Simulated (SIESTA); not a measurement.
# A self-consistent single point of PbTe (I4mm, 2 atoms in the cell) with SIESTA

Method: GGA PBE, numerical atomic orbitals DZP, PseudoDojo PBE standard norm-conserving potentials (rewritten from UPF to PSML) (SIESTA).

Input as run:

```
# files in the folder: Te.psml Pb.psml (PseudoDojo PBE standard)
SystemName  PbTe
SystemLabel siesta

NumberOfAtoms                2
NumberOfSpecies              2
%block ChemicalSpeciesLabel
  1 52 Te
  2 82 Pb
%endblock ChemicalSpeciesLabel
LatticeConstant              1.0 Ang
%block LatticeVectors
     0.000000000    3.220310000    3.220310000
     3.220310000    0.000000000    3.220310000
     3.220310000    3.220310000    0.000000000
%endblock LatticeVectors
AtomicCoordinatesFormat      Ang
%block AtomicCoordinatesAndAtomicSpecies
     3.220310000    3.220310000    3.270308533  1
     0.000000000    0.000000000    0.000000000  2
%endblock AtomicCoordinatesAndAtomicSpecies

XC.functional                GGA
XC.authors                   PBE
PAO.BasisSize                DZP
PAO.EnergyShift              0.005 Ry
MeshCutoff                   400 Ry
%block kgrid.MonkhorstPack
    3   0   0  0.0
    0   3   0  0.0
    0   0   3  0.0
%endblock kgrid.MonkhorstPack
OccupationFunction           FD
ElectronicTemperature        0.05 eV

MaxSCFIterations             150
SCF.Mixer.Method             Pulay
SCF.Mixer.Weight             0.2
SCF.Mixer.History            6
SCF.DM.Tolerance             1.0E-04
Diag.ParallelOverK           true
WriteForces                  true
```

The program printed (abridged):

```
reinit: Reading from file input.fdf

reinit: System Name: PbTe
reinit: System Label: siesta

coor:   Atomic-coordinates input format  =     Cartesian coordinates
coor:                                          (in Angstroms)

siesta: Atomic coordinates (Bohr) and species
siesta:      6.08550   6.08550   6.17999  1        1
siesta:      0.00000   0.00000   0.00000  2        2

siesta: System type = bulk

initatomlists: Number of atoms, orbitals, and projectors:      2    36    59

siesta: ******************** Simulation parameters ****************************
redata: Spin configuration                          = none
redata: Time-Reversal Symmetry                      = T
redata: Number of Atomic Species                    =        2
redata: Mesh Cutoff                                 =   400.0000 Ry
redata: Net charge of the system                    =     0.0000 |e|
redata: Min. number of SCF Iter                     =        0
redata: Max. number of SCF Iter                     =      150
redata: SCF convergence failure will abort job
redata: SCF mix quantity                            = Hamiltonian
redata: Mix DM or H after convergence               =   F
redata: Recompute H after scf cycle                 =   F
redata: Mix DM in first SCF step                    =   T
redata: No kicks to SCF
redata: DM Mixing Weight for Kicks                  =     0.5000
redata: Require Harris convergence for SCF          =   F
redata: Harris energy tolerance for SCF             =     0.000100 eV
redata: Require DM convergence for SCF              =   T
redata: DM tolerance for SCF                        =     0.000100
redata: Require EDM convergence for SCF             =   F
redata: EDM tolerance for SCF                       =     0.001000 eV
redata: Require H convergence for SCF               =   T
redata: Hamiltonian tolerance for SCF               =     0.001000 eV
redata: Require (free) Energy convergence for SCF   =   F
redata: (free) Energy tolerance for SCF             =     0.000100 eV
redata: Using DFT-D3 dispersion                     =   F
redata: Using Saved Data (generic)                  =   F
redata: Method of Calculation                       = Diagonalization
redata: Electronic Temperature                      =   580.2259 K
redata: Number of TDED substeps                     =        3
redata: Dynamics option                             = Single-point calculation
redata: Save all siesta data in one NC              =   F
redata: ***********************************************************************

%block SCF.Mixers
  Pulay
%endblock SCF.Mixers

%block SCF.Mixer.Pulay
  # Mixing method
  method pulay
  variant stable

  # Mixing options
  weight 0.2000
  weight.linear 0.2000
  history 6
%endblock SCF.Mixer.Pulay

DM_history_depth set to one: no extrapolation allowed by default for geometry relaxation
Size of DM history Fstack: 1
Total number of electrons:    30.000000
Total ionic charge:    30.000000

* ProcessorY, Blocksize:    1  37

* Orbital distribution balance (max,min):    36    36

 Kpoints in:           18 . Kpoints trimmed:           14

siesta: k-grid: Number of k-points = 14
siesta: k-points from Monkhorst-Pack grid
siesta: k-cutoff (effective) =     6.831 Ang
siesta: k-point supercell and displacements
siesta: k-grid:     3     0     0      0.000
siesta: k-grid:     0     3     0      0.000
siesta: k-grid:     0     0     3      0.000

diag: Algorithm                                     = D&C
diag: Parallel over k                               =   F
diag: Use parallel 2D distribution                  =   F
diag: Parallel block-size                           = 37
diag: Parallel distribution                         =     1 x     1
diag: Used triangular part                          = Lower
diag: Absolute tolerance                            =  0.100E-15
diag: Orthogonalization factor                      =  0.100E-05
diag: Memory factor                                 =  1.0000

superc: Internal auxiliary supercell:     7 x     7 x     7  =     343
superc: Number of atoms, orbitals, and projectors:    686  12348  20237

                        Single-point calculation

superc: Internal auxiliary supercell:     7 x     7 x     7  =     343
superc: Number of atoms, orbitals, and projectors:    686  12348  20237

outcell: Unit cell vectors (Ang):
        0.000000    3.220310    3.220310
        3.220310    0.000000    3.220310
        3.220310    3.220310    0.000000

outcell: Cell vector modules (Ang)   :    4.554206    4.554206    4.554206
outcell: Cell angles (23,13,12) (deg):     60.0000     60.0000     60.0000
outcell: Cell volume (Ang**3)        :     66.7918
new_DM -- step:     1
Initializing Density Matrix...

Attempting to read DM from file... Failed...
DM filled with atomic data:

InitMesh: MESH = 48 x 48 x 48 = 110592
InitMesh: Mesh cutoff (required, used) =   400.000   460.522 Ry

stepf: Fermi-Dirac step function

        iscf     Eharris(eV)        E_KS(eV)     FreeEng(eV)     dDmax    Ef(eV) dHmax(eV)
   scf:    1    -4753.092520    -4752.547914    -4752.547914  0.503950 -3.491911  2.601777
   scf:    2    -4752.735897    -4752.648333    -4752.648333  0.034076 -3.521697  1.705580
   scf:    3    -4752.742509    -4752.707957    -4752.707957  0.053724 -3.580038  0.603088
   scf:    4    -4752.715966    -4752.712905    -4752.712905  0.021742 -3.634079  0.054065
   scf:    5    -4752.713172    -4752.713097    -4752.713097  0.002292 -3.630829  0.024935
   scf:    6    -4752.713116    -4752.713108    -4752.713108  0.000936 -3.625764  0.005987
   scf:    7    -4752.713110    -4752.713109    -4752.713109  0.000077 -3.626005  0.003715
   scf:    8    -4752.713110    -4752.713109    -4752.713109  0.000025 -3.626486  0.002430
   scf:    9    -4752.713110    -4752.713110    -4752.713110  0.000060 -3.627293  0.000012

SCF Convergence by DM+H criterion
max |DM_out - DM_in|         :     0.0000600785
max |H_out - H_in|      (eV) :     0.0000115382
SCF cycle converged after 9 iterations

Using DM_out to compute the final energy and forces

siesta: E_KS(eV) =            -4752.7131

siesta: E_KS - E_eggbox =     -4752.7131

siesta: Atomic forces (eV/Ang):
     1    0.000003    0.000003   -0.022039
     2   -0.000002   -0.000002    0.022768
   Tot    0.000000    0.000000    0.000729
   Max    0.022768
   Res    0.012937    sqrt( Sum f_i^2 / 3N )
   Max    0.022768    constrained

Stress tensor Voigt[x,y,z,yz,xz,xy] (kbar):      -31.54      -31.54      -33.28       -0.19       -0.19       -0.19
(Free)E + p*V (eV/cell)    -4751.3742
Target enthalpy (eV/cell)    -4752.7131

siesta: Program's energy decomposition (eV):
siesta: Ebs     =      -708.845703
siesta: Eions   =      5334.354979
siesta: Ena     =       359.182664
siesta: Ekin    =      2480.808284
siesta: Enl     =     -1073.838190
siesta: Eso     =         0.000000
siesta: Edftu   =         0.000000
siesta: DEna    =        13.894965
siesta: DUscf   =         0.243240
siesta: DUext   =         0.000000
siesta: Ex      =     -1126.633923
siesta: Ec      =       -72.015171
siesta: Exc     =     -1198.649093
siesta: Eharris =     -4752.713110
siesta: Etot    =     -4752.713110
siesta: FreeEng =     -4752.713110

siesta: Stress tensor (static) (eV/Ang**3):
siesta:    -0.019683   -0.000120   -0.000120
siesta:    -0.000120   -0.019683   -0.000120
siesta:    -0.000120   -0.000120   -0.020773

siesta: Cell volume =         66.791783 Ang**3

siesta: Pressure (static):
siesta:                Solid            Molecule  Units
siesta:           0.00021833          0.00022232  Ry/Bohr**3
siesta:           0.02004652          0.02041209  eV/Ang**3
siesta:          32.11805959         32.70377030  kBar
```

The run converged in 9 iterations.

The starting cell has typed, rounded lattice constants, without a prior relaxation at this level. Its lattice was rescaled by up to half a per cent. One atom was moved a little off its site on purpose. Values carry the incompleteness of an atom-centred basis. With a pressure of about 3 GPa the cell is away from its equilibrium volume at this level.
